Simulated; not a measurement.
Start of a relaxation of a (4,0) carbon nanotube:

```yaml
crystal:
  lattice:
    - [14.50000, 0.00000, 0.00000]
    - [0.00000, 14.50000, 0.00000]
    - [0.00000, 0.00000, 4.27124]
  atoms:
    - { symbol: C, position: [0.60827, 0.50000, 0.66667] }
    - { symbol: C, position: [0.57656, 0.57656, 0.83333] }
    - { symbol: C, position: [0.60827, 0.50000, 0.33333] }
    - { symbol: C, position: [0.50000, 0.60827, 0.66667] }
    - { symbol: C, position: [0.42344, 0.57656, 0.83333] }
    - { symbol: C, position: [0.57656, 0.57656, 0.16667] }
    - { symbol: C, position: [0.50000, 0.60827, 0.33333] }
    - { symbol: C, position: [0.39173, 0.50000, 0.66667] }
    - { symbol: C, position: [0.42344, 0.42344, 0.83333] }
    - { symbol: C, position: [0.42344, 0.57656, 0.16667] }
    - { symbol: C, position: [0.39173, 0.50000, 0.33333] }
    - { symbol: C, position: [0.50000, 0.39173, 0.66667] }
    - { symbol: C, position: [0.57656, 0.42344, 0.83333] }
    - { symbol: C, position: [0.42344, 0.42344, 0.16667] }
    - { symbol: C, position: [0.50000, 0.39173, 0.33333] }
    - { symbol: C, position: [0.57656, 0.42344, 0.16667] }
```

These are PBE (plane waves to 420 eV, PAW) values and carry that method's errors. Mesh 1×1×18. No spin polarisation. It repeats along c; a and b span vacuum. An idealised model, rolled from the flat sheet. Fermi–Dirac width 0.05 eV. Atoms and the period are free.

### Question
What does it relax into, and how much energy is released?

### Answer
The free energy falls by 2.184 eV a period.

```yaml
crystal:
  lattice:
    - [14.50000, 0.00000, 0.00000]
    - [0.00000, 14.50000, 0.00000]
    - [0.00000, 0.00000, 4.21571]
  atoms:
    - { symbol: C, position: [0.61631, 0.50000, 0.66457] }
    - { symbol: C, position: [0.58224, 0.58224, 0.83543] }
    - { symbol: C, position: [0.61631, 0.50000, 0.33543] }
    - { symbol: C, position: [0.50000, 0.61631, 0.66457] }
    - { symbol: C, position: [0.41776, 0.58224, 0.83543] }
    - { symbol: C, position: [0.58224, 0.58224, 0.16457] }
    - { symbol: C, position: [0.50000, 0.61631, 0.33543] }
    - { symbol: C, position: [0.38369, 0.50000, 0.66457] }
    - { symbol: C, position: [0.41776, 0.41776, 0.83543] }
    - { symbol: C, position: [0.41776, 0.58224, 0.16457] }
    - { symbol: C, position: [0.38369, 0.50000, 0.33543] }
    - { symbol: C, position: [0.50000, 0.38369, 0.66457] }
    - { symbol: C, position: [0.58224, 0.41776, 0.83543] }
    - { symbol: C, position: [0.41776, 0.41776, 0.16457] }
    - { symbol: C, position: [0.50000, 0.38369, 0.33543] }
    - { symbol: C, position: [0.58224, 0.41776, 0.16457] }
```
